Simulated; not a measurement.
# Pressure series in Cd

Consider Cd in the hcp (Mg type) structure (space group P6_3/mmc, No. 194; a = 3.016 Å, c = 5.819 Å).

Cell and atoms are relaxed at each pressure.

Level of theory: PBE (PAW, scalar-relativistic without spin-orbit coupling).

| pressure (GPa) | volume per atom (Å³/atom) |
|---|---|
| -2 | 24.431 |
| -1 | 23.582 |
| 0 | 22.921 |
| 0.9 | 22.408 |
| 4.5 | 20.924 |
| 9 | 19.749 |
| 15 | ? |
| 22.5 | 17.551 |
| 30 | 16.800 |

Fit the third-order Birch–Murnaghan form P(V) = (3B₀/2)[(V₀/V)^(7/3) − (V₀/V)^(5/3)]·[1 + (3/4)(B₀′ − 4)((V₀/V)^(2/3) − 1)] (squares taken in P) to the rows shown and predict the withheld row.

Least squares on the printed values gives V₀ = 22.917 Å³/atom, B₀ = 38.1 GPa, B₀′ = 6.1; this predicts 18.582 Å³/atom, and the run gives 18.569 Å³/atom, 0.013 lower.

Load acts through the strain it causes; cell and atoms are relaxed under it. No phonon test of stability was made. Competing high-pressure phases were not computed.
